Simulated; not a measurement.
# Quick settings and what they miss: BaPbO3 (Imma, 10 atoms in the cell)

Self-consistent single point.

```yaml
crystal:
  lattice:
    - [-3.04136, 4.29647, 3.08090]
    - [3.04136, -4.29647, 3.08090]
    - [3.04136, 4.29647, -3.08090]
  atoms:
    - { symbol: Ba, position: [0.74626, 0.99626, 0.75000] }
    - { symbol: Ba, position: [0.25374, 0.00374, 0.25000] }
    - { symbol: Pb, position: [0.50000, 0.50000, 0.00000] }
    - { symbol: Pb, position: [0.00000, 0.50000, 0.50000] }
    - { symbol: O, position: [0.71568, 0.50000, 0.71568] }
    - { symbol: O, position: [0.28432, 0.50000, 0.28432] }
    - { symbol: O, position: [0.28432, 0.00000, 0.78432] }
    - { symbol: O, position: [0.71568, 0.00000, 0.21568] }
    - { symbol: O, position: [0.18771, 0.43771, 0.75000] }
    - { symbol: O, position: [0.81229, 0.56229, 0.25000] }
```

Method of the run: r2SCAN, PAW files made with PBE (plane waves).

Base settings: basis.ecutwfc = 500 eV; kpoints.mp_grid.grid = 4 4 4; kpoints.mp_grid.shift = 0.5 0.5 0.5; hamiltonian.xc = r2scan; hamiltonian.pseudopotentials = {kind: paw} (the program's default PAW files); scf.occupations.method = cold; scf.occupations.width = 0.136 eV.

Tight run (finer mesh or higher cutoff; not a proven limit): basis.ecutwfc: 500 eV → 700 eV; kpoints.mp_grid.grid: 4 4 4 → 6 6 6; scf.convergence.dr2_threshold: default (1e-07 eV) → 1e-09 eV; width narrowed by the program to 0.0456 eV. It gave top of the valence band (on the code's own zero) 8.47 eV; gap on the k-point mesh 0.32 eV; pressure -2.21 GPa; largest force (vector length) 0.032 eV/Å.

Quick runs, as changes from the base:
- A: width narrowed by the program to 0.0595 eV
- B: basis.ecutwfc: 500 eV → 400 eV; kpoints.mp_grid.grid: 4 4 4 → 2 2 2; scf.occupations.method: cold → fermi_dirac; scf.occupations.width: 0.136 eV → 0.272 eV
- C: basis.ecutwfc: 500 eV → 250 eV; scf.occupations.width: 0.136 eV → 0.2 eV; width narrowed by the program to 0.0594 eV
- D: basis.ecutwfc: 500 eV → 300 eV; kpoints.mp_grid.grid: 4 4 4 → 3 3 3; scf.occupations.method: cold → gaussian; scf.occupations.width: 0.136 eV → 0.272 eV; scf.convergence.dr2_threshold: default (1e-07 eV) → 0.001 eV
- E: basis.ecutwfc: 500 eV → 400 eV; kpoints.mp_grid.grid: 4 4 4 → 6 6 6; scf.occupations.width: 0.136 eV → 0.272 eV; width narrowed by the program to 0.0460 eV
- F: basis.ecutwfc: 500 eV → 420 eV; hamiltonian.xc: r2scan → lda; width narrowed by the program to 0.0398 eV [LDA (PW92)]

Energies are extrapolated to zero smearing width, which holds to low order in the width alone.

Dashes: gap of D, left out as unsure on this mesh or at this smearing; energy of F, another energy zero; count of F, another kind of functional, whose work the count does not hold.

Gaps are read on each run's own mesh, which may miss the band edges. Here they shrink strongly as the mesh gets finer, so the tight run's 0.32 eV is no converged band gap: BaPbO3 is metallic in measurements.

† marks runs with another functional, U, potentials or spin treatment: their distance from the tight run is not a convergence error alone.

The count of work is k-points × plane waves × bands × iterations; it is no time. 

Pressures in the table are the program's without its Pulay estimate, at a fixed set of plane waves; the tight run's value above holds the estimate.

The starting cell comes from a database of computed structures (which also holds hypothetical and non-ambient phases and stackings), without a prior relaxation at this level. Its lattice was rescaled by a random factor within 2.5 % of one. Spin-orbit coupling is off. The shifted mesh does not hold Γ, so a gap read on it misses any band edge there.

```
run  energy less tight (meV/atom)  pressure less tight (GPa)  largest miss in a force vector (eV/Å)  gap on the mesh less tight (eV)  count of work / tight
---  ----------------------------  -------------------------  -------------------------------------  -------------------------------  ---------------------
A                             2.5                      -0.03                                  0.001                            0.120                   0.19
B                             7.6                      -0.09                                  0.032                            1.004                  0.020
C                           988.7                     -51.72                                  0.177                            0.117                  0.071
D                           191.2                     -13.15                                  0.051                                –                  0.019
E                             6.6                      -0.42                                  0.002                            0.001                   0.45
F†                              –                      -4.69                                  0.094                           -0.021                      –
```

Among the runs at the tight run's level, the energy misses run from 2.5 to 988.7 meV/atom.

Keys are those of the program.
